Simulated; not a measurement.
The starting structures come from a database of crystals and need not be the phases stable at ambient conditions.

**Evanescent states of YAgTe$_{2}$ (P-42_1m, not sure to be the ambient phase, 8 atoms a cell, 29.9 Å³ an atom) along the normal of (001)**

Method: r2SCAN (plane waves, PAW).

No gap correction and no spin-orbit coupling.

Energies count from the valence-band top; κ is the least over a 4×4 mesh across the current.

```tsv
E (eV)	κ (1/Å)	where
0.04	0.057	Γ
0.10	0.099	Γ
0.17	0.127	Γ
0.24	0.149	Γ
0.32	___	Γ
0.39	___	Γ
0.46	___	Γ
0.53	___	Γ
0.59	___	Γ
0.67	___	Γ
0.73	___	Γ
0.81	___	Γ
0.88	0.110	Γ
0.94	0.096	Γ
1.01	0.078	Γ
1.08	0.049	Γ
```

Task: What belongs in the gaps?

Result: 
- 0.32, κ (1/Å): 0.157
- 0.39, κ (1/Å): 0.155
- 0.46, κ (1/Å): 0.152
- 0.53, κ (1/Å): 0.148
- 0.59, κ (1/Å): 0.143
- 0.67, κ (1/Å): 0.137
- 0.73, κ (1/Å): 0.130
- 0.81, κ (1/Å): 0.121
